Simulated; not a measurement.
## What strain tensor (xx, yy, zz, yz, xz, xy) = (+0.14, −0.29, +0.18, +0.16, −0.78, +1.50) % does to MoS2

Start from MoS$_{2}$ in the 3R-MoS2 type structure (space group R3m, No. 160; layered, stacked along the Cartesian z axis).

```xyz
3
Lattice="1.5766 0.9103 5.9979 -1.5766 0.9103 5.9979 0.0000 -1.8205 5.9979" Properties=species:S:1:pos:R:3 pbc="T T T"
Mo     0.0000     0.0000     0.0003
S      0.0000     0.0000    13.5588
S      0.0000     0.0000    10.4319
```

Cartesian axes are those of the cell as printed.

Perturbation: strain tensor (xx, yy, zz, yz, xz, xy) = (+0.14, −0.29, +0.18, +0.16, −0.78, +1.50) %; the atoms relax in the strained cell.

Calculations: PBE-D3(BJ) (plane waves to 420 eV, PAW, spin-orbit coupling left out), earlier PAW set. Γ-centred 12×12×12 mesh, Fermi–Dirac width 0.05 eV.

The volume per atom remains 17.22 Å³ and the space group changes from R3m (No. 160) to P1 (No. 1). The shortest interatomic distance shrinks by 0.010 Å to 2.389 Å and the energy rises by 4.5 meV/atom. The pressure (mean of the normal stresses, compression positive) goes from zero to 0.20 GPa and the band gap goes up by 0.03 eV, from 0.77 eV to 0.80 eV. The gap character is indirect, Y → k = (0, 0.167, -0.167) in the run's primitive reciprocal basis and the smallest direct gap is nearly the same (1.77 eV against 1.76 eV). The largest internal atomic displacement amounts to 0.027 Å and the stress (xx, yy, zz, yz, xz, xy; compression positive) is (-0.14, 0.81, -0.08, -0.05, 0.16, -2.58) GPa.

Stability against distortions was not tested. k-point labels follow each cell's own Brillouin zone.

The program is a first-principles code.
